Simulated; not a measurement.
Start from AlNi in the CsCl type structure (space group Pm-3m, No. 221; a = 2.8930 Å; non-magnetic). Axes: x, y, z lie along the cube axes.

(Cell as relaxed with PBE.)

Levels (PAW): PBE (420 eV, no spin-orbit coupling); r2SCAN (500 eV, scalar-relativistic without spin-orbit coupling).

Each level relaxes its own structure.

```json
[
 {"base": "volume per atom", "PBE": "12.11 Å³", "r2SCAN": "11.74 Å³"},
 {"base": "lattice parameter a", "PBE": "2.893 Å", "r2SCAN": "2.863 Å"},
 {"base": "band gap", "PBE": "zero", "r2SCAN": "zero"}
]
```

The change: a free-standing slab of 3 layers (6 atoms, 2 a layer) is cut normal to [110], with 15 Å of vacuum and the in-plane cell held at bulk.

```tsv
quantity	PBE	r2SCAN
excess energy per area of both faces (slab less bulk energy over the cell's area: twice a surface energy) (uncertain by up to 0.08 J/m²)	3.1 J/m²	…
shortest interatomic distance	2.415 Å	…
```

Question: What does r2SCAN give?

Answer: 
- excess energy per area of both faces (slab less bulk energy over the cell's area: twice a surface energy) (uncertain by up to 0.08 J/m²), r2SCAN: 3.5 J/m²
- shortest interatomic distance, r2SCAN: 2.383 Å

PBE's excess energy per area of both faces lies 0.4 J/m² below r2SCAN's; PBE's shortest interatomic distance lies 0.032 Å above r2SCAN's (1.3 %). Neither level is exact; r2SCAN is the comparison here, not a measurement.

The excess energy carries the mismatch between the slab's and the bulk's meshes. Whether these cells are dynamically stable was not tested. Seeded moments were not kept for the base. The final runs are not spin-polarised.
